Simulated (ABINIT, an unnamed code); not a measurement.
An unnamed-code input for a self-consistent single point of CdS (F-43m, 2 atoms in the cell) (DFT, PBE, plane waves, PAW files):

Unnamed-code input:
```yaml
# CdS
crystal:
  lattice:
    - [0.000000, 2.942955, 2.942955]
    - [2.942955, 0.000000, 2.942955]
    - [2.942955, 2.942955, 0.000000]
  atoms:
    - { symbol: Cd, position: [0.000000, 0.000000, 0.000000] }
    - { symbol: S, position: [0.250000, 0.250000, 0.250000] }
kpoints:
  mp_grid: { grid: [5, 5, 5] }
hamiltonian:
  xc: pbe
  pseudopotentials: { paw: { folder: ./paw }, kind: paw }
scf:
  occupations: { method: fixed }
output:
  forces: true
  eigenvalues: true
  stress: true
```

Q: Write the same calculation as an input for ABINIT.

A: One input that does it (others would too):

```
# CdS, JTH v2.0 PBE PAW
pp_dirpath "./"
pseudos "Cd.GGA_PBE-JTH.xml, S.GGA_PBE-JTH.xml"
acell 3*1.0
rprim
        -0.0000000000    5.5613789471    5.5613789471
         5.5613789471   -0.0000000000    5.5613789471
         5.5613789471    5.5613789471   -0.0000000000
natom 2
ntypat 2
znucl 48 16
typat 1 2
xcart
         0.0000000000    0.0000000000    0.0000000000
         2.7806894735    2.7806894735    2.7806894735
ecut 21 Ha
pawecutdg 42 Ha
pawxcdev 0
occopt 1
nband 12
kptopt 1
ngkpt 5 5 5
nshiftk 1
shiftk 0 0 0
nstep 100
tolvrs 1.0e-10
diemac 9
prtwf 0
prtden 0
prtvol 1
enunit 2
```

Basis, cutoffs, solver keys and any potentials are the target program's own. This input uses DFT, PBE, plane waves, PAW (JTH v2.0 PBE PAW). Both were run: pressure 1.18 GPa in the unnamed code and 1.20 in ABINIT; gap on the mesh 1.082 eV in the unnamed code and 1.064 in ABINIT. The unnamed code's pressure is the one without its finite-basis correction.

On ABINIT: the starting cell comes from a database of computed structures (which also holds hypothetical and non-ambient phases and stackings), without a prior relaxation at this level.

On the unnamed code: the starting cell comes from a database of computed structures (which also holds hypothetical and non-ambient phases and stackings), without a prior relaxation at this level.
